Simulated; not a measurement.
A set of cells, compared by their density of states at the Fermi level.

Cell A: Ti (hcp, P6₃/mmc), 2 atoms in the cell; spin state with PBE: run without spin, k-point mesh 24×24×14 on the run's own vectors.
```
Ti
1.0
    2.93882     0.00000     0.00000
   -1.46941     2.54509     0.00000
    0.00000     0.00000     4.65541
Ti
2
Direct
  0.33333   0.66667   0.75000
  0.66667   0.33333   0.25000
```

Cell B: V (bcc, Im-3m), 1 atom in the cell; spin state with PBE: no moments, k-point mesh 28×28×28 on the run's own vectors.
```cif
data_V
_chemical_formula_sum 'V1'
_space_group_name_H-M_alt 'P 1'
_space_group_IT_number 1
_cell_length_a 2.59715
_cell_length_b 2.59715
_cell_length_c 2.59715
_cell_angle_alpha 109.471
_cell_angle_beta 109.471
_cell_angle_gamma 109.471
loop_
_space_group_symop_operation_xyz
  'x, y, z'
loop_
_atom_site_label
_atom_site_type_symbol
_atom_site_fract_x
_atom_site_fract_y
_atom_site_fract_z
_atom_site_occupancy
V1 V 0.00000 0.00000 0.00000 1
```

Cell C: Cr (bcc, Im-3m), 1 atom in the cell, which can't hold chromium's antiferromagnetic order, so the values are for non-magnetic Cr; spin state with PBE: no moments, k-point mesh 30×30×30 on the run's own vectors.
```
Cr
1.0
   -1.42420     1.42420     1.42420
    1.42420    -1.42420     1.42420
    1.42420     1.42420    -1.42420
Cr
1
Cartesian
  0.00000   0.00000   0.00000
```

All numbers come from an electronic-structure code, plane waves with PAW, its PAW set soft_1, cutoff 420 eV, 500 eV for r2SCAN. The structures are at rest with PBE; other levels are single points on them. Neutral cells; Fermi-Dirac smearing of at most 0.10 eV in the solids, energies taken to zero width. The lattices are those relaxed with PBE, so at other levels the solids can be strained, which adds to the spread. A dispersion term ran beside these levels; it doesn't touch the electrons. Both spins, broadened by a Gaussian of 0.2 eV on the run's mesh.

Predict the density of states at the Fermi level (states/eV per atom) of each cell with PBE.


```
cell   PBE
----  ----
A      1.2
B      1.7
C     0.72
```

With PBE the value is lowest for C and highest for B.

Does the picture change with the functional?


```json
[
 {"cell": "A", "r2SCAN": "0.99"},
 {"cell": "B", "r2SCAN": "1.7"},
 {"cell": "C", "r2SCAN": "0.63"}
]
```

With r2SCAN the value is lowest for C and highest for B.
